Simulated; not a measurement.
Start of a relaxation of wurtzite AlN, (10-10) cell, strained to AlN +3.0% (held in plane at the lattice of AlN strained by +3 %):

```xyz
8
Lattice="3.2241 0.0000 0.0000 0.0000 5.1687 0.0000 0.0000 0.0000 5.3079" Properties=species:S:1:pos:R:3 pbc="T T T"
Al     0.0000     0.0000     0.0000
N      0.0000     1.9434     0.0000
Al     1.6121     2.5843     0.8847
N      1.6121     4.5278     0.8847
Al     1.6121     0.0000     2.6540
N      1.6121     1.9434     2.6540
Al     0.0000     2.5843     3.5386
N      0.0000     4.5278     3.5386
```

These are PBE (plane waves to 420 eV, PAW) values and carry that method's errors. No spin–orbit coupling. Its k-point mesh 10×6×6, Fermi–Dirac width 0.01 eV.

Held fixed: cell quantities a, b, angles; free forces relaxed under 0.01 eV/Å.

**Question.** What does it relax into, and how much energy is released?

**Answer.** The energy falls by 0.030 eV, and the end has space group Cmc2_1, which the start had and the run cannot lower.

```xyz
8
Lattice="3.2241 0.0000 0.0000 0.0000 5.1687 0.0000 0.0000 0.0000 5.3298" Properties=species:S:1:pos:R:3 pbc="T T T"
Al     0.0000    -0.0050     0.0058
N      0.0000     1.9484     0.0236
Al     1.6121     2.5794     0.8825
N      1.6121     4.5327     0.8647
Al     1.6121    -0.0050     2.6707
N      1.6121     1.9484     2.6885
Al     0.0000     2.5794     3.5474
N      0.0000     4.5327     3.5296
```
